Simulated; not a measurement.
Cell and atoms of liquid or glassy (it is in mid-quench) Hf18O33N2: The frame is taken from the quench, at a set temperature of 2392 K (mean kinetic temperature of the ramp that ends there 2629 K), run with the CHGNet potential and a short-range wall. O and N atoms were pushed apart under 1.9 Å during the dynamics, to hinder bonds among them. The volume is set by the preparation, not predicted. It is a model cell: composition and starting density were chosen by hand, and all elements were melted together. The stretch lasted under a few ps.

```yaml
crystal:
  lattice:
    - [8.80429, 0.00000, 0.00000]
    - [0.00000, 8.80429, 0.00000]
    - [0.00000, 0.00000, 8.80429]
  atoms:
    - { symbol: Hf, position: [0.99681, 0.79466, 0.49843] }
    - { symbol: Hf, position: [0.22315, 0.03153, 0.35885] }
    - { symbol: Hf, position: [0.52765, 0.16530, 0.23568] }
    - { symbol: Hf, position: [0.42343, 0.38642, 0.99226] }
    - { symbol: Hf, position: [0.07233, 0.58126, 0.04398] }
    - { symbol: Hf, position: [0.07863, 0.49160, 0.69329] }
    - { symbol: Hf, position: [0.20765, 0.44739, 0.35743] }
    - { symbol: Hf, position: [0.16197, 0.19208, 0.02759] }
    - { symbol: Hf, position: [0.50782, 0.74375, 0.16548] }
    - { symbol: Hf, position: [0.63079, 0.05784, 0.79950] }
    - { symbol: Hf, position: [0.83482, 0.97201, 0.11942] }
    - { symbol: Hf, position: [0.51584, 0.39366, 0.60915] }
    - { symbol: Hf, position: [0.22807, 0.16356, 0.67681] }
    - { symbol: Hf, position: [0.70500, 0.67248, 0.84026] }
    - { symbol: Hf, position: [0.80078, 0.49015, 0.28870] }
    - { symbol: Hf, position: [0.60628, 0.83905, 0.50476] }
    - { symbol: Hf, position: [0.03315, 0.86015, 0.83688] }
    - { symbol: Hf, position: [0.89181, 0.17112, 0.48585] }
    - { symbol: O, position: [0.78007, 0.72941, 0.34978] }
    - { symbol: O, position: [0.01581, 0.47649, 0.20461] }
    - { symbol: O, position: [0.29012, 0.61504, 0.10572] }
    - { symbol: O, position: [0.44627, 0.28415, 0.39555] }
    - { symbol: O, position: [0.17924, 0.02647, 0.88872] }
    - { symbol: O, position: [0.01464, 0.94111, 0.31283] }
    - { symbol: O, position: [0.77868, 0.25173, 0.30318] }
    - { symbol: O, position: [0.41726, 0.06672, 0.60877] }
    - { symbol: O, position: [0.90355, 0.44110, 0.50070] }
    - { symbol: O, position: [0.96373, 0.16175, 0.11352] }
    - { symbol: O, position: [0.53685, 0.60817, 0.35972] }
    - { symbol: O, position: [0.28258, 0.33312, 0.15931] }
    - { symbol: O, position: [0.15190, 0.62830, 0.49663] }
    - { symbol: O, position: [0.14891, 0.66412, 0.82764] }
    - { symbol: O, position: [0.10855, 0.21414, 0.40401] }
    - { symbol: O, position: [0.80177, 0.96307, 0.55044] }
    - { symbol: O, position: [0.89095, 0.70812, 0.70337] }
    - { symbol: O, position: [0.85707, 0.50294, 0.95181] }
    - { symbol: O, position: [0.33526, 0.08076, 0.14361] }
    - { symbol: O, position: [0.61212, 0.62696, 0.60156] }
    - { symbol: O, position: [0.54297, 0.86522, 0.76574] }
    - { symbol: O, position: [0.68929, 0.81272, 0.03348] }
    - { symbol: O, position: [0.50692, 0.58603, 0.89990] }
    - { symbol: O, position: [0.10546, 0.99625, 0.57688] }
    - { symbol: O, position: [0.94564, 0.77899, 0.03750] }
    - { symbol: O, position: [0.49054, 0.29372, 0.80835] }
    - { symbol: O, position: [0.60828, 0.95208, 0.29729] }
    - { symbol: O, position: [0.68536, 0.23593, 0.61680] }
    - { symbol: O, position: [0.33536, 0.85720, 0.35197] }
    - { symbol: O, position: [0.19058, 0.39937, 0.90274] }
    - { symbol: O, position: [0.99652, 0.27454, 0.70025] }
    - { symbol: O, position: [0.63592, 0.44859, 0.13911] }
    - { symbol: O, position: [0.60350, 0.12646, 0.01127] }
    - { symbol: N, position: [0.25701, 0.38534, 0.59309] }
    - { symbol: N, position: [0.86021, 0.98608, 0.87305] }
```

Calculation: PBE, scalar-relativistic without spin-orbit coupling (plane waves to 420 eV, PAW). Sampling: the zone centre alone; Fermi-Dirac width 0.1 eV; no spin polarisation.

What static pressure (without the ions' kinetic part) does the frame have on this sampling and cutoff?

3.24 GPa

List the forces that the calculation returns.


| atom | Fx | Fy | Fz |
|---|---|---|---|
| Hf1 | -3.42 | -0.34 | -1.81 |
| Hf2 | -0.01 | -0.86 | -1.48 |
| Hf3 | 3.68 | -0.03 | -0.81 |
| Hf4 | 3.73 | 6.90 | 0.13 |
| Hf5 | 0.74 | 3.94 | -7.82 |
| Hf6 | -2.29 | -1.29 | -0.75 |
| Hf7 | 1.06 | -1.77 | 1.65 |
| Hf8 | -4.19 | 0.40 | 1.03 |
| Hf9 | -1.76 | -2.77 | 2.51 |
| Hf10 | 2.65 | 3.04 | -0.79 |
| Hf11 | 0.27 | -0.23 | -0.80 |
| Hf12 | 0.68 | 0.79 | -2.50 |
| Hf13 | -0.62 | 1.20 | 0.69 |
| Hf14 | 0.11 | -0.53 | 0.90 |
| Hf15 | -2.04 | 0.10 | 1.00 |
| Hf16 | -0.71 | -2.39 | 0.31 |
| Hf17 | -0.17 | 0.76 | 0.27 |
| Hf18 | -1.09 | 3.05 | 2.74 |
| O19 | 2.86 | -0.17 | 1.01 |
| O20 | -0.96 | -3.74 | 7.29 |
| O21 | 1.72 | 0.92 | 1.85 |
| O22 | -0.63 | 1.30 | 1.10 |
| O23 | 1.98 | 0.38 | -2.15 |
| O24 | -0.40 | -0.45 | -0.58 |
| O25 | -1.17 | -1.51 | 0.67 |
| O26 | -0.68 | -0.10 | -0.86 |
| O27 | 0.29 | 0.50 | -1.34 |
| O28 | 1.57 | -0.18 | -0.78 |
| O29 | -1.34 | 1.66 | -2.90 |
| O30 | 0.39 | 1.12 | 2.06 |
| O31 | -0.92 | 1.22 | -0.95 |
| O32 | 0.52 | 0.11 | -0.12 |
| O33 | 0.00 | 3.83 | -0.02 |
| O34 | -0.78 | -0.61 | -0.20 |
| O35 | 2.02 | 0.81 | -2.31 |
| O36 | 0.58 | 1.80 | -1.46 |
| O37 | -0.84 | -1.83 | 0.95 |
| O38 | 0.17 | -1.43 | 2.88 |
| O39 | 1.19 | -1.52 | -1.21 |
| O40 | -3.34 | -1.41 | 0.98 |
| O41 | -0.64 | -1.08 | 0.63 |
| O42 | -0.54 | -2.37 | 0.92 |
| O43 | 3.40 | -0.19 | 1.19 |
| O44 | -1.25 | -1.64 | -0.61 |
| O45 | -0.28 | 1.00 | -1.67 |
| O46 | 0.04 | -0.21 | -0.13 |
| O47 | 2.94 | -3.18 | -0.16 |
| O48 | 0.26 | -2.06 | 0.21 |
| O49 | 1.15 | -2.10 | -0.06 |
| O50 | -2.74 | -1.12 | -0.58 |
| O51 | -0.03 | 0.25 | 1.98 |
| N52 | 2.43 | 0.18 | -0.11 |
| N53 | -3.58 | 1.85 | -0.01 |
(forces in eV/Å)
